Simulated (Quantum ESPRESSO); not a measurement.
Quantum ESPRESSO run on Ta2Si (Fmm2, 6 atoms in the cell): self-consistent single point

Method of the run: LDA (PZ), GBRV 1.5 ultrasoft (LDA) pseudopotentials (plane waves; Quantum ESPRESSO).

Input as run:

```fortran
&control
 calculation = 'scf',
 prefix = 'Ta2Si',
 outdir = './work',
 pseudo_dir = './',
 tprnfor = .true.,
 tstress = .true.,
/
&system
 ibrav = 0,
 nat = 6,
 ntyp = 2,
 ecutwfc = 40,
 ecutrho = 320,
 occupations = 'smearing',
 smearing = 'gaussian',
 degauss = 0.0073499,
/
&electrons
 conv_thr = 1.0d-10,
 mixing_beta = 0.7,
/
ATOMIC_SPECIES
Ta   180.9479  ta_lda_v1.uspp.F.UPF
Si    28.0850  si_lda_v1.uspp.F.UPF
CELL_PARAMETERS angstrom
  -3.0785020000     3.0785020000     2.5160690000
   3.0785020000    -3.0785020000     2.5160690000
   3.0785020000     3.0785020000    -2.5160690000
ATOMIC_POSITIONS alat
Ta    0.4119146736    0.2003065350    0.5003702464
Ta    0.2003065350    0.4119146736    0.0000000000
Ta   -0.1932751745    0.4189460342    0.5003702464
Ta    0.8125277437    0.2003065350    0.0000000000
Si    0.0000000000    0.0000000000    0.2501851232
Si    0.0000000000    0.0000000000    0.7505553695
K_POINTS automatic
4 4 4  0 0 0
```

Log, with long lists cut:

```
     Message from routine setup:
     using ibrav=0 with symmetry is DISCOURAGED, use correct ibrav instead
     G-vector sticks info
     --------------------
     sticks:   dense  smooth     PW     G-vecs:    dense   smooth      PW
     Sum        1985    1003    337                62143    22007    4287

     bravais-lattice index     =            0
     lattice parameter (alat)  =       9.5023  a.u.
     unit-cell volume          =     643.6622 (a.u.)^3
     number of atoms/cell      =            6
     number of atomic types    =            2
     number of electrons       =        60.00
     number of Kohn-Sham states=           36
     kinetic-energy cutoff     =      40.0000  Ry
     charge density cutoff     =     320.0000  Ry
     scf convergence threshold =      1.0E-10
     mixing beta               =       0.7000
     number of iterations used =            8  plain     mixing
     Exchange-correlation= SLA  PZ   NOGX NOGC
                           (   1   1   0   0   0   0   0)

     crystal axes: (cart. coord. in units of alat)
               a(1) = (  -0.612221   0.612221   0.500370 )
               a(2) = (   0.612221  -0.612221   0.500370 )
               a(3) = (   0.612221   0.612221  -0.500370 )

     reciprocal axes: (cart. coord. in units 2 pi/alat)
               b(1) = (  0.000000  0.816698  0.999260 )
               b(2) = (  0.816698  0.000000  0.999260 )
               b(3) = (  0.816698  0.816698  0.000000 )

     ./ta_lda_v1.uspp.F.UPF
     Pseudo is Ultrasoft + core correction, Zval = 13.0
     Using radial grid of  921 points,  7 beta functions with:
     Q(r) pseudized with  6 coefficients,  rinner =    1.300   1.300   1.300
                                                       1.300   1.300   1.300
                                                       1.300

     ./si_lda_v1.uspp.F.UPF
     Pseudo is Ultrasoft + core correction, Zval =  4.0
     Using radial grid of  899 points,  6 beta functions with:
     Q(r) pseudized with  8 coefficients,  rinner =    0.900   0.900   0.900
                                                       0.900   0.900

     atomic species   valence    mass     pseudopotential
     Ta               13.00   180.94790     Ta( 1.00)
     Si                4.00    28.08500     Si( 1.00)

      4 Sym. Ops. (no inversion) found ( 2 have fractional translation)

   Cartesian axes

     site n.     atom                  positions (alat units)
         1        Ta     tau(   1) = (   0.4119147   0.2003065   0.5003702  )
         2        Ta     tau(   2) = (   0.2003065   0.4119147   0.0000000  )
         3        Ta     tau(   3) = (  -0.1932752   0.4189460   0.5003702  )
         4        Ta     tau(   4) = (   0.8125277   0.2003065   0.0000000  )
         5        Si     tau(   5) = (   0.0000000   0.0000000   0.2501851  )
         6        Si     tau(   6) = (   0.0000000   0.0000000   0.7505554  )

     number of k points=    18  Gaussian smearing, width (Ry)=  0.0073
                       cart. coord. in units 2pi/alat
        k(    1) = (   0.0000000   0.0000000   0.0000000), wk =   0.0312500
        k(    2) = (   0.2041746   0.2041746   0.0000000), wk =   0.0625000
        k(    3) = (  -0.4083491  -0.4083491   0.0000000), wk =   0.0312500
   [... 15 lines left out ...]

     Dense  grid:    62143 G-vectors     FFT dimensions: (  60,  60,  60)

     Smooth grid:    22007 G-vectors     FFT dimensions: (  40,  40,  40)

     Initial potential from superposition of free atoms

     starting charge      59.9952, renormalised to      60.0000

     negative rho (up, down):  3.675E-01 0.000E+00

     Self-consistent Calculation

     iteration #  1     ecut=    40.00 Ry     beta= 0.70
     Davidson diagonalization with overlap
     ethr =  1.00E-02,  avg # of iterations =  2.1

     Threshold (ethr) on eigenvalues was too large:
     Diagonalizing with lowered threshold

     Davidson diagonalization with overlap
     ethr =  2.74E-04,  avg # of iterations =  2.6

     negative rho (up, down):  3.788E-01 0.000E+00

     total energy              =    -587.13110597 Ry
     estimated scf accuracy    <       0.18990261 Ry

     iteration #  2     ecut=    40.00 Ry     beta= 0.70
     Davidson diagonalization with overlap
     ethr =  3.17E-04,  avg # of iterations =  2.9

     negative rho (up, down):  3.825E-01 0.000E+00

     total energy              =    -587.15971377 Ry
     estimated scf accuracy    <       0.10776225 Ry

     iteration #  3     ecut=    40.00 Ry     beta= 0.70
     Davidson diagonalization with overlap
     ethr =  1.80E-04,  avg # of iterations =  2.8

     negative rho (up, down):  3.847E-01 0.000E+00

     total energy              =    -587.18764837 Ry
     estimated scf accuracy    <       0.01023724 Ry

   [... 8 blocks of this kind left out ...]

     iteration # 12     ecut=    40.00 Ry     beta= 0.70
     Davidson diagonalization with overlap
     ethr =  1.50E-12,  avg # of iterations =  4.1

     negative rho (up, down):  3.862E-01 0.000E+00

     total energy              =    -587.18978109 Ry
     estimated scf accuracy    <          1.2E-10 Ry

     iteration # 13     ecut=    40.00 Ry     beta= 0.70
     Davidson diagonalization with overlap
     ethr =  2.05E-13,  avg # of iterations =  2.7

     negative rho (up, down):  3.862E-01 0.000E+00

     End of self-consistent calculation

          k = 0.0000 0.0000 0.0000 (  2765 PWs)   bands (ev):

   -50.4202 -50.3803 -50.3354 -50.3333 -17.1172 -17.1090 -17.1063 -17.0480
   -17.0269 -17.0179 -17.0056 -16.9017 -16.7753 -16.5068 -16.4896 -16.4693
     5.3538   9.9559  12.4507  12.6311  13.1090  13.1190  14.8691  14.8741
    14.8799  14.9012  14.9353  15.3871  17.6370  17.6546  18.2514  18.6199
    18.6968  18.8530  19.0308  19.1049

          k = 0.2042 0.2042 0.0000 (  2777 PWs)   bands (ev):

   -50.4121 -50.3795 -50.3423 -50.3354 -17.1544 -17.1018 -17.0755 -17.0537
   -17.0490 -16.9782 -16.9767 -16.9318 -16.6968 -16.5448 -16.5267 -16.4939
     5.8438  10.2820  11.2119  11.7348  13.6082  13.8406  14.3144  14.7955
    14.8900  14.9230  15.0661  15.2522  17.2892  17.7470  17.7639  18.0025
    18.0172  19.6876  20.0784  20.5078

   [... 16 blocks of this kind left out ...]

     the Fermi energy is    17.3586 ev

!    total energy              =    -587.18978109 Ry
     estimated scf accuracy    <          1.3E-11 Ry
     smearing contrib. (-TS)   =      -0.00185536 Ry
     internal energy E=F+TS    =    -587.18792573 Ry

     The total energy is F=E-TS. E is the sum of the following terms:
     one-electron contribution =     -72.92829561 Ry
     hartree contribution      =      65.96282151 Ry
     xc contribution           =    -177.21626635 Ry
     ewald contribution        =    -403.00618528 Ry

     convergence has been achieved in  13 iterations

     negative rho (up, down):  3.862E-01 0.000E+00

     Forces acting on atoms (cartesian axes, Ry/au):

     atom    1 type  1   force =     0.00157655    0.00089063    0.00000000
     atom    2 type  1   force =     0.00089063    0.00157655   -0.00000000
     atom    3 type  1   force =    -0.01447479   -0.01447479    0.00000000
     atom    4 type  1   force =     0.00805354    0.00805354    0.00000000
     atom    5 type  2   force =     0.00197703    0.00197703    0.00000000
     atom    6 type  2   force =     0.00197703    0.00197703    0.00000000

     Total force =     0.023895     Total SCF correction =     0.000012

     negative rho (up, down):  3.862E-01 0.000E+00
          total   stress  (Ry/bohr**3)                   (kbar)     P=      -70.51
  -0.00051456   0.00004090  -0.00000000          -75.69        6.02       -0.00
   0.00004090  -0.00051456   0.00000000            6.02      -75.69        0.00
  -0.00000000   0.00000000  -0.00040889           -0.00        0.00      -60.15

   JOB DONE.
```

The run converged in 13 iterations.

The starting cell comes from a database of computed structures (which also holds hypothetical and non-ambient phases and stackings), without a prior relaxation at this level. Its lattice was rescaled by up to half a per cent. One atom was moved a little off its site on purpose, which lowers the symmetry from the tetragonal I4/mcm of Ta2Si to Fmm2. Spin polarisation is off. With a pressure of about -7 GPa the cell is away from its equilibrium volume at this level.

Cost on one core of a shared machine: roughly 80 s.
